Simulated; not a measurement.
## A computed series for TlSe: response to strain

The reference is TlSe (space group I4/mcm, No. 140; a = 7.9444 Å, c = 6.9691 Å). Axes: x, y, z lie along a, b, c of the conventional cell.

Strains are applied to the cell and any free atomic positions relax; under biaxial strain the out-of-plane vector relaxes too.

Method: PBEsol, no SOC.

Notes on the quantities. energy relative to the base: free energy F; pressure: mean of the normal stresses, compression positive.

```csv
case,energy relative to the base,shortest interatomic distance,space group,pressure
base,0 meV/atom,2.698 Å,I4/mcm (No. 140),0.0 GPa
"biaxial strain −2.49 %, plane normal [001], relaxed out of plane",+5.5 meV/atom,2.701 Å,I4/mcm (No. 140),0.9 GPa
"biaxial strain −1.77 %, plane normal [001], relaxed out of plane",…,2.699 Å,I4/mcm (No. 140),0.6 GPa
"biaxial strain +0.69 %, plane normal [001], relaxed out of plane",+0.4 meV/atom,2.697 Å,I4/mcm (No. 140),-0.2 GPa
isotropic strain −0.89 %,…,2.694 Å,I4/mcm (No. 140),0.8 GPa
isotropic strain +5.66 %,+56 meV/atom,2.725 Å,I4/mcm (No. 140),-3.1 GPa
uniaxial strain ε_xx = −5.53 %,+13 meV/atom,…,Ibam (No. 72),1.7 GPa
uniaxial strain ε_xx = −1.59 %,+0.9 meV/atom,2.697 Å,Ibam (No. 72),0.4 GPa
uniaxial strain ε_zz = −1.57 %,+1.5 meV/atom,2.693 Å,I4/mcm (No. 140),0.6 GPa
uniaxial strain ε_zz = +0.55 %,+0.2 meV/atom,2.700 Å,I4/mcm (No. 140),-0.2 GPa
```

Some entries are withheld; estimate them.


- biaxial strain −1.77 %, plane normal [001], relaxed out of plane, energy relative to the base: +2.7 meV/atom
- isotropic strain −0.89 %, energy relative to the base: +1.8 meV/atom
- uniaxial strain ε_xx = −5.53 %, shortest interatomic distance: 2.696 Å

No phonon test of stability was made. The final runs are not spin-polarised.
